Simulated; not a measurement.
# A computed series for SrTe: response to strain

Base system: SrTe in the rock salt structure (space group Fm-3m, No. 225; a = 6.6067 Å). Axes: x, y, z lie along the cube axes.

Strains are applied to the cell and any free atomic positions relax; under biaxial strain the out-of-plane vector relaxes too.

All numbers come from PBEsol, scalar-relativistic without spin-orbit coupling.

Notes on the quantities. energy relative to the base: free energy F.

| biaxial strain, plane normal [111], relaxed out of plane (%) | energy relative to the base (meV/atom) |
|---|---|
| 0 | 0.0 |
| 0.42 | 0.2 |
| 0.83 | 0.9 |
| 1.25 | ? |
| 1.67 | 3.5 |
| 2.08 | 5.4 |
| 2.5 | 7.7 |

### Question
Fit ΔE = Aε² + Bε³ (ε in %) to the rows shown and predict the withheld row.

### Answer
Least squares on the printed values gives A = 1.31 and B = -0.032 meV/atom (largest residual 0.0 meV/atom); this predicts 2.0 meV/atom, and the run gives 2.0 meV/atom, in agreement.

Whether these cells are dynamically stable was not tested.
